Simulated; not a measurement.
A geometry from early in the relaxation of O on the 1x1 (0001) surface of hexagonal WC (cut with top plane W), one in a 1x1 cell, started at the site 'over C at depth 1.4 Å'.

Host crystal: hexagonal WC, a metal or without a clear band gap (PBE).

```yaml
crystal:
  lattice:
    - [2.92206, 0.00000, 0.00000]
    - [-1.46103, 2.53057, 0.00000]
    - [0.00000, 0.00000, 28.00000]
  atoms:
    - { symbol: W, position: [0.00000, 0.00000, 0.34912] }
    - { symbol: C, position: [0.66667, 0.33333, 0.39763] }
    - { symbol: W, position: [0.00000, 0.00000, 0.44911] }
    - { symbol: C, position: [0.66667, 0.33333, 0.50004] }
    - { symbol: W, position: [0.00000, 0.00000, 0.55142] }
    - { symbol: C, position: [0.66667, 0.33333, 0.60372] }
    - { symbol: W, position: [0.00000, 0.00000, 0.65576] }
    - { symbol: O, position: [0.66667, 0.33333, 0.70178] }
```

Set-up: 8 atoms, 8.4 Å thick at the start under the adsorbate (thin: gaps and levels are the slab's own); mesh 12x12x1; 0.1 eV smearing; dipole correction on; one frame; symmetry of the start imposed; no spin, no spin-orbit, no U, no dispersion correction.

Problem. Which of the free atoms feel forces over three tenths of the largest in PBE, and what are they? Held atoms (counted from 1): 1, 2, 3.

Solution. 

```json
[
 {"atom": "O8", "Fx (eV/Å)": "0.00", "Fy": "0.00", "Fz": "-1.81"},
 {"atom": "W5", "Fx (eV/Å)": "0.00", "Fy": "0.00", "Fz": "1.07"}
]
```
